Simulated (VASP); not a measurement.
# ZnS: energy against strain

ZnS (zinc blende, F-43m, 20.135 Å³/atom at rest, cube axes along x, y and z) under a strain ε along a cube axis (axis z), the other axes held. PBE in VASP (plane waves, PAW), 480 eV, 10×10×10 Γ-centred mesh, Gaussian smearing 0.05 eV; ions are relaxed within the symmetry of each cell.

Here s stands for strain and y for E less E0.

```
strain (%)  E less E0 (meV/atom)
----------  --------------------
-1.50                       1.90
-1.00                       0.96
-0.50                       0.32
0.00                        0.00
0.50                       -0.02
1.00                        0.27
1.50                        0.84
3.00                           ?
```

Problem. Using a parabola, estimate the missing y at s = 3.00 from the other rows, showing the fit.

Solution. Least squares gives y = 0.000 - 0.3500·s + 0.6095·s². Residuals (row less fit): 0.004, 0.000, -0.007, 0.000, 0.003, 0.010, -0.006; standard error 0.008 (degrees of freedom: 4). Twice the quadratic coefficient over the volume, 2 × 0.6095 meV × 10⁴ × 0.1602 / 20.135 Å³, is the elastic constant C11 = 97 ± 0.5 GPa. At the withheld row, y = 0.000 - 0.3500 × 3.0 + 0.6095 × 3.0² = 4.435 meV/atom. The calculation gives 4.36 meV/atom, 0.075 meV/atom below the prediction (1.7 % of the range of y in the table). The row lies outside the fitted rows, so this is an extrapolation. From the scatter of the fitted rows alone, a prediction at this place has a standard error of 0.029 meV/atom, so the miss is 2.6 times that.

One order more, fitted to all 13 runs of the series, follows each within 0.01, so the miss is the next term of a smooth law. Rows are the converged runs of the series near zero and its far end; series whose fitted rows scatter by over a few per cent of the range, as at a crossing or softening among them, aren't shown in this form. Most that stay on the fit to the last digits aren't either.
